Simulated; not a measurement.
Data:

```
CELL_PARAMETERS angstrom
      4.65010     0.00000     0.00000
      0.00000     6.57624     0.00000
      2.32505     3.28812     2.35322
ATOMIC_POSITIONS crystal
  Te 0.50000 0.25115 0.00000
  Cd 0.00000 0.99885 0.00000
```

No spin polarisation.

Method: PBE, no spin-orbit coupling, earlier PAW set. Settings: 9×9×9 k-points, 0.05 eV Fermi–Dirac smearing.

Task: Predict the pressure and electron mass.

Result: The pressure (mean of the normal stresses, compression positive) is 2.6 kbar and the electron mass is 0.054 mₑ (at Γ).

Spin-orbit coupling, missing from the scalar runs, can matter with Te. The levels and masses belong to the bands next to the band gap. The cells carry an imposed strain or load. Effective masses come from finite differences of ±0.01 Å⁻¹. Stability against distortions was not tested. The cell was made from CdTe in the zinc blende structure (space group F-43m, No. 216) by this change: biaxial strain −0.64 %, plane normal [110], relaxed out of plane.
